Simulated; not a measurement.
Starting structure for a constructed model of the (110) surface of bcc Ta, a layer of Ru in place of the second plane (bottom of the slab: a bare face, its two planes held).

```xyz
6
Lattice="2.8744 0.0000 0.0000 -0.9581 2.7100 0.0000 0.0000 0.0000 27.5000" Properties=species:S:1:pos:R:3 pbc="T T T"
Ta     0.9581     1.3550     8.0267
Ta     0.0000     0.0000    10.3736
Ta     0.9581     1.3550    12.7205
Ta     0.0000     0.0000    15.0675
Ru     0.9581     1.3550    17.2704
Ta     0.0000     0.0000    19.4733
```

All values below come from PBE (plane waves to 420 eV, PAW).

Slab: 6 atoms, 11.4 Å thick at the start; k 14x14x1, smearing 0.1 eV, dipole-corrected; 2 atoms held, the rest relaxed; symmetry of the start imposed; no spin, no spin-orbit, no U. Held atoms (counted from 1): 1, 2.

Which atoms move most when this structure relaxes, how far, and what energy is gained?

the energy falls by 0.18 eV. In PBE it lies 0.20 eV a 1x1 cell over the lowest computed structure of the same composition (a layer of Ru in place of the third plane). Moves over a fifth of the largest (Å, atoms counted from 1):

```json
[
 {"atom": "Ta6", "Δx": "0.00", "Δy": "0.00", "Δz": "-0.33"},
 {"atom": "Ru5", "Δx": "0.00", "Δy": "0.00", "Δz": "-0.12"}
]
```

Path of the relaxation:

```json
[
 {"step": "1", "E − E_final (eV)": "0.183", "largest force component (eV/Å)": "1.242"},
 {"step": "2", "E − E_final (eV)": "0.028", "largest force component (eV/Å)": "0.350"},
 {"step": "3", "E − E_final (eV)": "0.005", "largest force component (eV/Å)": "0.207"},
 {"step": "4", "E − E_final (eV)": "0.000", "largest force component (eV/Å)": "0.038"},
 {"step": "5", "E − E_final (eV)": "0.000", "largest force component (eV/Å)": "0.022"},
 {"step": "6", "E − E_final (eV)": "0.000", "largest force component (eV/Å)": "0.000"}
]
```
